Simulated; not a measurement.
## YN: response to strain

Consider YN in the rock salt structure (space group Fm-3m, No. 225).

```yaml
crystal:
  lattice:
    - [0.00000, 2.44784, 2.44784]
    - [2.44784, 0.00000, 2.44784]
    - [2.44784, 2.44784, 0.00000]
  atoms:
    - { symbol: Y, position: [0.00000, 0.00000, 0.00000] }
    - { symbol: N, position: [0.50000, 0.50000, 0.50000] }
```

Cartesian axes are those of the cell as printed.

Strains are applied to the cell and any free atomic positions relax.

Method: r2SCAN (PAW, no SOC).

| uniaxial strain ε_zz (%) | band gap (eV) |
|---|---|
| -3 | 0.36 |
| -2.5 | 0.40 |
| -2 | 0.44 |
| -1.5 | 0.48 |
| -1 | 0.51 |
| -0.5 | ? |
| 0 | 0.58 |

Q: Fit E_g = E₀ + Dε (ε in %) to the rows shown and predict the withheld row.

A: Least squares on the printed values gives E₀ = 0.58 eV, D = 73.1 meV per % of strain (largest residual 0.01 eV); this predicts 0.55 eV, and the run gives 0.55 eV, in agreement.

No phonon test of stability was made.
